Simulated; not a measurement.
SrTiO$_{3}$ under load (space group P4/mmm), PBEsol with spin-orbit coupling, rigid bands. Condition of this run: biaxial stress xx = yy = -2 GPa (compression positive) (the target of the relaxation). Band gap 1.81 eV, N_c = 4.79e19 cm⁻³ and N_v = 1.93e20 cm⁻³ at 300 K, conductivity masses along x (a = (3.91, 0.00, 0.00) Å; b = (0.00, 3.91, 0.00) Å; c = (0.00, 0.00, 3.88) Å) of 0.608 mₑ (electrons) and 2.00 mₑ (holes). Take k_BT = 0.02585 eV.

Question: What thermal injection velocity √(2k_BT/πm) limits a ballistic channel along the direction named?

Answer: 6.90e6 cm/s for electrons and 3.80e6 cm/s for holes, a ratio of √(m_h/m_e) = 1.81, for dilute carriers.

Question: A film of it is 2 nm thick, with its normal along the direction named. Estimate the confinement energies in an infinite well.

Answer: ħ²π²/(2m t²) = 0.376 eV·nm²/(m/mₑ × t²) gives 155 meV for electrons and 47.0 meV for holes, so the gap would widen to about 2.01 eV. Finite barriers and nonparabolic bands lower this, and with several valleys or bands the heaviest mass along the normal sets the lowest level, not this average.

Question: What built-in voltage has an abrupt junction with N_A = 1e16 and N_D = 1e18 cm⁻³, all dopants ionised?

Answer: V_bi = E_g/e − (k_BT/e) ln(N_c N_v/(N_A N_D)) = 1.81 − 0.02585 × 13.74 = 1.45 V, for the computed gap.

Rigid bands with the computed gap; masses take one relaxation time for all states.
